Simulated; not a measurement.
KNbO3 under a change: isotropic strain +1.50 %

Take KNbO3 in the cubic perovskite structure (space group Pm-3m, No. 221; a = 3.996 Å) as the base.

Perturbation: the cell is scaled by 1.0150 in all directions, atoms relaxed at fixed cell.

Level of theory: r2SCAN (PAW; 500 eV plane waves; spin-orbit coupling left out). Γ-centred 8×8×8 mesh, Fermi–Dirac width 0.05 eV.

The volume per atom goes up by 0.583 Å³ to 13.35 Å³ and the space group is still Pm-3m (No. 221). The shortest interatomic distance increases by 0.030 Å (1.998 Å → 2.028 Å) and the energy increases by 15 meV/atom. The pressure shrinks by 7.893 GPa to -7.89 GPa and the band gap decreases by 0.11 eV to 1.84 eV. The gap character remains indirect, R → Γ and the smallest direct gap drops by 0.10 eV (2.63 eV → 2.53 eV). The mean gap deformation potential ΔEg/Δln V comes out as -2.4 eV and the width of the top valence band stays essentially unchanged (1.10 eV against 1.09 eV).

Whether these cells are dynamically stable was not tested. Many cubic perovskites are stable only at high temperature; tilts and polar distortions were not tested. This is not the structure that KNbO3 has at room temperature and ambient pressure.
